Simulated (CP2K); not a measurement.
A self-consistent single point of CsBr (Pm-3m, 2 atoms in the cell) with CP2K.

Method of the run: LDA (Pade form), GPW, DZVP-MOLOPT-SR-GTH basis, GTH-PADE potentials (GTH_POTENTIALS) (CP2K).

```
CsBr
1.0
    4.33816     0.00000     0.00000
    0.00000     4.33816     0.00000
    0.00000     0.00000     4.33816
Cs Br
1 1
Cartesian
  0.00000   0.00000   0.00000
  2.16908   2.16908   2.16908
```

Reference input (self-consistent single point, DFT PBE, GPW, DZVP-MOLOPT-SR-GTH basis, GTH-PBE potentials (GTH_POTENTIALS)): CUTOFF = 500 Ry; REL_CUTOFF = 60 Ry; KPOINTS/SCHEME = MONKHORST-PACK 6 6 6; GAMMA_CENTERED = T; XC_FUNCTIONAL = PBE; Cs/BASIS_SET = DZVP-MOLOPT-SR-GTH-q9; Cs/POTENTIAL = GTH-PBE-q9; Br/BASIS_SET = DZVP-MOLOPT-SR-GTH-q7; Br/POTENTIAL = GTH-PBE-q7; METHOD = GPW; EPS_DEFAULT = 1e-11; NGRIDS = 5. This run's input differs from it in these lines:

```diff
@@ -40,3 +40,3 @@
     &XC
-      &XC_FUNCTIONAL PBE
+      &XC_FUNCTIONAL PADE
       &END XC_FUNCTIONAL
@@ -70,3 +70,3 @@
       BASIS_SET DZVP-MOLOPT-SR-GTH-q9
-      POTENTIAL GTH-PBE-q9
+      POTENTIAL GTH-PADE-q9
     &END KIND
@@ -74,3 +74,3 @@
       BASIS_SET DZVP-MOLOPT-SR-GTH-q7
-      POTENTIAL GTH-PBE-q7
+      POTENTIAL GTH-PADE-q7
     &END KIND
```

The program printed (abridged):

```
 SCF WAVEFUNCTION OPTIMIZATION

  Step     Update method      Time    Convergence         Total energy    Change
     1 NoMix/Diag. 0.30E+00      -     0.54692008       -33.8580703403 -3.39E+01
     2 Broy./Diag. 0.30E+00      -     0.02720252       -33.7418579296  1.16E-01
     3 Broy./Diag. 0.30E+00      -     0.09071535       -33.7849809057 -4.31E-02
     4 Broy./Diag. 0.30E+00      -     0.02670018       -33.8398701505 -5.49E-02
     5 Broy./Diag. 0.30E+00      -     0.01206574       -33.8008208250  3.90E-02
     6 Broy./Diag. 0.30E+00      -     0.00106220       -33.8074319078 -6.61E-03
   [... 3 lines left out ...]
    10 Broy./Diag. 0.30E+00      -     0.00003429       -33.8059008388  8.78E-05
    11 Broy./Diag. 0.30E+00      -     0.00000377       -33.8058765516  2.43E-05
    12 Broy./Diag. 0.30E+00      -     0.00000181       -33.8058814843 -4.93E-06
    13 Broy./Diag. 0.30E+00      -     0.00000016       -33.8058805706  9.14E-07
  *** SCF run converged in    13 steps ***

  Overlap energy of the core charge distribution:               0.00000000000000
  Self energy of the core charge distribution:                -69.95950835992178
  Core Hamiltonian energy:                                     14.21607190496255
  Hartree energy:                                              27.68779734145825
  Exchange-correlation energy:                                 -5.75024145705611

  Total energy:                                               -33.80588057055710

 ENERGY| Total FORCE_EVAL ( QS ) energy [hartree]            -33.805880568749011

 FORCES| Atomic forces [hartree/bohr]
 FORCES|   Atom     x               y               z               |f|
 FORCES|      1  7.43955331E-13  7.40677806E-13  7.43047872E-13   1.28615446E-12
   [... lines left out ...]

 STRESS| Analytical stress tensor [bar]
 STRESS|                        x                   y                   z
 STRESS|      x       -1.95730118044E+04   6.79790084292E-07   6.79452355978E-07
 STRESS|      y        6.79790084292E-07  -1.95730146380E+04   6.79926185034E-07
 STRESS|      z        6.79452355978E-07   6.79926185034E-07  -1.95730219730E+04
 STRESS| 1/3 Trace                                            -1.95730161385E+04
```

The run converged in 13 iterations. Against the reference run the pressure goes from 0.55 to -1.96 GPa and the gap on the mesh goes from 4.441 to 4.069 eV.

The starting cell comes from a database of computed structures (which also holds hypothetical and non-ambient phases and stackings), without a prior relaxation at this level. Its lattice was rescaled by a random factor within 2.5 % of one. Values carry the incompleteness of an atom-centred basis.
